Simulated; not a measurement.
Input and output of a self-consistent single point for Fe3Ge (P4mm, 4 atoms in the cell) (unnamed code).

Method of the run: PBEsol, default PAW files made with PBE (plane waves; the unnamed code).

```yaml
crystal:
  lattice:
    - [3.64952, 0.00000, 0.00000]
    - [0.00000, 3.64952, 0.00000]
    - [0.00000, 0.00000, 3.64952]
  atoms:
    - { symbol: Fe, position: [0.01370, 0.50000, 0.50000], spin: 4.0 }
    - { symbol: Fe, position: [0.50000, 0.00000, 0.50000], spin: 4.0 }
    - { symbol: Fe, position: [0.50000, 0.50000, 0.00000], spin: 4.0 }
    - { symbol: Ge, position: [0.00000, 0.00000, 0.00000] }
```
(The spins are starting values, not results.)

Reference input (self-consistent single point, DFT, PBEsol, plane waves, default PAW files made with PBE): basis.ecutwfc = 420 eV; kpoints.mp_grid.grid = 7 7 7; hamiltonian.xc = pbesol; hamiltonian.pseudopotentials = {kind: paw} (the program's default PAW files); magnetization.spin_polarized = true; scf.occupations.method = gaussian; scf.occupations.width = 0.1 eV. This run's input differs from it in these lines:

Unnamed-code input:
```diff
@@ -13,3 +13,3 @@
 kpoints:
-  mp_grid: { grid: [7, 7, 7] }
+  mp_grid: { grid: [12, 12, 12] }
 hamiltonian:
@@ -20,3 +20,3 @@
 scf:
-  occupations: { method: gaussian, width: 0.1 eV }
+  occupations: { method: fermi_dirac, width: 0.5 eV }
 output:
```

Log, with long lists cut:

```
SCF iter   1: F=—  HF=-17603.845826 eV  |F-HF|=—  |Δ(HF+E_count)|=         —  Δρ=2.41e-1 (↑2.41e-1 ↓1.50e-1)  dr2=3.54e0  dr2_m=1.67e1  M=5.233 μB ∫|m|=5.456 μB  β_m=0.30  ethr=3.10e-3  ⟨swp⟩=7.1  Hψ=70062  notcnv=0  defer=2
Mixer restart at iter 1: flushing history
all-band conjugate gradients solve this SCF's bands
preconditioner: auto → Kerker (q_TF=auto, 2.841 Å⁻¹)
   [... lines left out ...]
SCF iter  14: F=—  HF=-17602.358069 eV  |F-HF|=—  |Δ(HF+E_count)|=   6.93e-8  Δρ=5.38e-6 (↑5.38e-6 ↓4.49e-6)  dr2=3.85e-8  dr2_m=1.67e-9  M=3.323 μB ∫|m|=3.498 μB  β_m=0.95  ethr=6.49e-10  ⟨swp⟩=1.7  Hψ=21275  notcnv=0  defer=276
SCF iter  15: F=-17602.358069 eV  HF=-17602.358069 eV  |F-HF|=8.51e-9  |Δ(HF+E_count)|=   2.68e-9  Δρ=2.31e-6 (↑1.54e-6 ↓2.31e-6)  dr2=8.27e-9  dr2_m=2.14e-10  M=3.323 μB ∫|m|=3.498 μB  ethr=6.21e-11  ⟨swp⟩=5.5  Hψ=63671  notcnv=0
SCF 1 converged in 15 iterations: F = -17602.358069 eV  dr2 = 8.27e-9
Magnetization: 3.3225 μB (32.6613 up, 29.3387 down)
Absolute magnetization: 3.4988 μB (∫|ρ↑−ρ↓|, with the PAW one-centre terms)
Spin contamination: 0.0408 ħ² per cell (⟨S²⟩ above its minimum at these occupations)
Per-site moments (μB) at R_I (Å): [(1.1188652340202307, 1.0500147276888123), (1.1204317729645898, 1.0500147276888123), (1.1204317729645892, 1.0500147276888123), (-0.04784029528423519, 1.0644970569182264)]
Free energy (F): -17602.358069 eV
Internal energy: -17597.787250 eV  (E = F + TS)
E sigma→0 (E₀):  -17600.072659 eV
Entropy (-TS):   -4.570820 eV (-1142.705 meV/atom)
Fermi energy:    17.541024 eV
--- Forces (eV/Å), atoms counted from 1 ---
  atom   1  Fe    -0.24655312    -0.00000000     0.00000000
   [... lines left out ...]
  atom   4  Ge    -0.02334896     0.00000000     0.00000000
--- Stress (GPa, compression-positive) ---
      -11.235914      -0.000000       0.000000
       -0.000000     -11.201390       0.000000
        0.000000       0.000000     -11.201390
  P = ⅓ Tr σ = -11.2129 GPa (-112.129 kbar)
  The stress holds the Pulay correction. Without it, at fixed plane waves, as pw.x and ABINIT print it: P = -11.2894 GPa
```

The run converged in 15 iterations. Against the reference run the free energy falls by 472 meV/atom, the pressure goes from -10.20 to -11.21 GPa, the largest force goes from 0.261 to 0.247 eV/Å and the size of the net moment goes from 1.59 to 0.83 μB/atom. The Fermi–Dirac width of 0.5 eV acts as a very high electronic temperature: its entropy term (-TS = -4.57 eV per cell) lowers the free energy although the internal energy rises, and it weakens the magnetism. So the lower free energy doesn't mean a more stable ground state, and the moment of 0.83 μB/atom isn't a ground-state value.

The starting cell comes from a database of computed structures (which also holds hypothetical and non-ambient phases and stackings), without a prior relaxation at this level. Its lattice was rescaled by up to half a per cent. One atom was moved a little off its site on purpose. The magnetic order is the one reached from the typed start; others were not searched systematically. With a pressure of about -11 GPa the cell is away from its equilibrium volume at this level. The unnamed code's pressure includes its estimate of the finite-basis (Pulay) stress.

Cost on one core of a shared machine: roughly 2 min.
